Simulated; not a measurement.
Amorphous Si42O42C21, 105 atoms at 2.27 g/cm³, one PBE-relaxed geometry, zone centre. Methods: PBE, scalar-relativistic without spin-orbit coupling; r2SCAN, scalar-relativistic without spin-orbit coupling; HSE06, scalar-relativistic without spin-orbit coupling. Plane waves to 420 eV (r2SCAN 500 eV); exact exchange is cut at the cell's faces. In the spin-polarised cell the level spacing at the Fermi energy can part levels of unlike spin. All three runs hold local moments that cancel (total moment zero, absolute magnetisation 2.1 to 2.3 μB); whether another spin state lies lower was not checked, and the spacings belong to this one. At PBE the levels at the filled edge of the gap are localised (band-tail or defect states).

The cell was made by melting and quenching with the CHGNet potential and then relaxed with DFT. O atoms were pushed apart under 1.9 Å during the dynamics, to hinder bonds among them. The hot cell started wider than the set density and was brought back towards it in steps. It is the lowest in DFT energy of 8 quenches. It is a model cell: composition and starting density were chosen by hand, and all elements were melted together. No dispersion term was used. Its density started from a set value of 2.17 and ended at 2.27 g/cm³. The quench (nominally 810 K/ps over its main leg) was far faster than any real one, so the model tends to hold more defects than a real film. Values belong to this one cell and scatter from quench to quench. Volume and shape were free in the relaxation.

The relaxation ran on the zone centre alone. At PBE the level spacing at the Fermi energy is 0.40 eV on a 2×2×2 Γ-centred mesh, and the spacing at the zone centre alone 0.45 eV.

Question: What zone-centre spacing does r2SCAN give, roughly?

Answer: 0.66 eV (+0.21 eV against PBE).

Question: What zone-centre spacing does HSE06 give, roughly?

Answer: 1.10 eV (+0.65 eV against PBE).

The highest filled and the lowest empty state spread over these numbers of atoms (participation numbers): PBE: 10.1 and 25.7; r2SCAN: 9.5 and 24.2; HSE06: 9.1 and 21.2.
